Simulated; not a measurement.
Base system: NiGe (space group Pnma, No. 62; a = 5.408 Å, b = 3.473 Å, c = 5.847 Å; non-magnetic). Axes: x, y, z lie along a, b, c of the conventional cell.

All numbers come from an electronic-structure code, PBE, PAW, cutoff 420 eV, scalar-relativistic without spin-orbit coupling, earlier PAW set.

Before the change:

The band gap comes out as zero.

Modification: strain tensor (xx, yy, zz, yz, xz, xy) = (+3.51, −1.13, −0.35, +2.04, −0.02, +0.32) %; the atoms relax in the strained cell.

Problem. What happens to the largest internal atomic displacement?

Solution. The largest internal atomic displacement amounts to 0.026 Å.

Problem. Predict the new band gap.

Solution. The band gap remains zero.

Whether these cells are dynamically stable was not tested. Seeded moments were not kept for the base. All final runs are without spin polarisation.
